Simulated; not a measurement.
Au on the 1x1 (100) surface of fcc Cu, one in a 2x2 cell, started at the site 'hollow Cu-Cu-Cu-Cu over Cu at depth 1.8 Å'

Level of theory: PBE (plane waves to 420 eV, PAW).

Set-up: 17 atoms, 5.3 Å thick at the start under the adsorbate (thin: gaps and levels are the slab's own); mesh 6x6x1; 0.1 eV smearing; dipole correction on; 8 atoms held, the rest relaxed; start symmetry kept, larger cells not searched; no spin, no spin-orbit, no U, no dispersion correction. At the end it is bonded to 4 Cu. In PBE it is, or lies within 0.03 eV of, the lowest of the starts that converged.

- adsorption energy against an atom of fcc Au: -0.10 eV
- work function of the top face: 4.52 eV
- change of the work function: -0.021 eV (its sign isn't settled: the Fermi level of so thin a slab shifts by as much, and the step between the vacuum levels changes the other way)
- change of the step from the bottom to the top vacuum level, against the clean slab: 0.019 eV
- energy released by relaxation: 0.19 eV
- height of the binding atom over the mean of the host atoms within 0.3 Å of the top one: 1.805 Å
- nearest host atoms of the binding atom: four Cu at 2.57 Å
- largest move of a host atom: 0.04 Å
- cost: about 5 core-minutes (a rough figure)

A negative adsorption energy means that the adsorbate is more stable on the surface than in its reference.
